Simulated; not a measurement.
# Step by step: surface energy of the Au(100) slab, the mean of its two faces

We look at the surface energy of the Au(100) slab, the mean of its two faces. Reaction: 30 Au (fcc) → cell A.

A: a slab of Au (fcc, Fm-3m) cut along (100), 30 atoms, rectangular cell of 14.70 × 2.94 Å (43.2 Å²), symmetry P4/nmm within 0.02 Å, 10.3 Å thick under 16 Å of vacuum, in-plane vectors held at the crystal's; planes from bottom to top: Au5 × 6; all atoms within 0.5 Å of the crystal's sites, so no reconstruction; spin state with PBE: run without spin.

Method: PAW, neutral cells at 0 K with nuclei at rest, on structures from PBE. The program runs with its default PAW set. Other levels take these structures. The lattices are those relaxed with PBE, so at other levels the solids can be strained, which adds to the spread. Larger cells are relaxed from a start prepared with the learned potential CHGNet, on a coarser mesh till forces fall under 0.03 eV/Å, which some starts already meet. A dispersion term (D3(BJ), or D4 for r2SCAN) was computed beside these levels and is taken off wherever the name lacks it. The PAW files were made for PBE and serve at the other functionals too. Space groups of crystals are read within 0.01 Å. The runs are scalar-relativistic, without spin-orbit coupling.

Total energies of the cells in eV, at zero smearing width. They compare only within one column; the weights balance every element.

```json
[
 {"cell": "A: Au(100) slab", "atoms": "30", "weight": "+1", "PBE": "-394475.05429", "r2SCAN+D4": "-394904.57177"},
 {"cell": "Au (fcc)", "atoms": "5", "weight": "−6", "PBE": "-65746.63861", "r2SCAN+D4": "-65818.61089"}
]
```

PBE: (-394475.05429) − 6 × (-65746.63861) = 4.7774 eV; dividing by 2 × 43.224 Å² and converting at 16.022 J/m² per eV/Å² gives 0.89 J/m².

r2SCAN+D4: (-394904.57177) − 6 × (-65818.61089) = 7.0936 eV; dividing by 2 × 43.224 Å² and converting at 16.022 J/m² per eV/Å² gives 1.31 J/m².
